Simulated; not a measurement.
A computed series for Mg2Si: response to strain

The parent structure is Mg2Si (space group Fm-3m, No. 225; a = 6.3261 Å). Axes: x, y, z lie along the cube axes.

Strains are applied to the cell and any free atomic positions relax; under biaxial strain the out-of-plane vector relaxes too; under stress the whole cell relaxes.

Levels (PAW): PBEsol (420 eV, without spin-orbit coupling); r2SCAN (500 eV, no SOC).

Band gaps by level, all at the geometries relaxed with PBEsol:

```tsv
case	PBEsol	r2SCAN
base	0.12 eV	0.44 eV
biaxial strain +4.14 %, plane normal [111], relaxed out of plane	zero	0.15 eV
isotropic strain −3.79 %	zero	0.29 eV
isotropic strain −0.34 %	0.10 eV	0.43 eV
uniaxial stress, 5 GPa tension along x	zero	0.31 eV
tensor shear ε_xy = −0.46 %	0.08 eV	0.40 eV
```

Single points use the geometry relaxed with PBEsol. Stability under load was not tested beyond the relaxation. All final runs are without spin polarisation. A zero or small gap of Mg2Si can be the functional's error rather than a property of the material.
